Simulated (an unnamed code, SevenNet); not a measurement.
For cubic perovskite RbZnF3, the machine-learned potential SevenNet-l3i5 (trained on PBE and PBE+U data) gives:

```
Item                   Value
------------------  --------
lattice constant a   4.185 Å
bulk modulus        69.1 GPa
```

What does PBE0 in the unnamed code (PAW) give for the same quantities?


- lattice constant a: 4.135 Å (shrinks by 1.2 %)
- bulk modulus: 76.0 GPa (rises by 10.0 %)

For comparison: lattice constant a 4.122 Å (measured, temperature not stated, not corrected to a static lattice; as tabulated in Moreira and Dias (2007), arXiv:cond-mat/0703451).

Changes are worked out from the printed values.

Unless a cell is named, each level is at its own relaxed cell (SevenNet-l3i5 14.66, PBE0 14.14 Å³/atom).

The unnamed code's density-functional and Hartree–Fock values are scalar-relativistic unless marked +SOC, with PAW data made under PBE.

The unnamed code is a program for electronic structure.
